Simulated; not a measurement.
Base system: ZnS in the zinc blende structure (space group F-43m, No. 216; a = 5.443 Å). Axes: x, y, z lie along the cube axes.

(Cell as relaxed with PBE.)

Levels (PAW): PBE (420 eV, without spin-orbit coupling); r2SCAN (500 eV, without spin-orbit coupling).

Each level relaxes its own structure.

| base | PBE | r2SCAN |
|---|---|---|
| volume per atom | 20.16 Å³ | 19.56 Å³ |
| lattice parameter a | 5.443 Å | 5.389 Å |
| band gap | 2.02 eV | 2.70 eV |

One thing is altered: uniaxial strain ε_xx = −0.38 %, all other strain components held at zero; the atoms relax in the strained cell.

| quantity | PBE | r2SCAN |
|---|---|---|
| band gap | 2.02 eV | … |
| electron mass | 0.17 mₑ (at Γ) | … |
| stress (xx, yy, zz, yz, xz, xy; compression positive) | (0.38, 0.22, 0.22, 0.00, 0.00, 0.00) GPa | … |
| energy relative to the base (free energy F) | +0.1 meV/atom | … |

Problem. What does r2SCAN give?

Solution. 
- band gap, r2SCAN: 2.71 eV
- electron mass, r2SCAN: 0.19 mₑ (at Γ)
- stress (xx, yy, zz, yz, xz, xy; compression positive), r2SCAN: (0.41, 0.25, 0.25, 0.00, 0.00, 0.00) GPa
- energy relative to the base (free energy F), r2SCAN: +0.1 meV/atom

PBE's band gap lies 0.69 eV below r2SCAN's; the two agree on the energy relative to the base. Neither level is exact; r2SCAN is the comparison here, not a measurement.

Masses are band curvatures over ±0.01 Å⁻¹ around the edge. Whether these cells are dynamically stable was not tested.
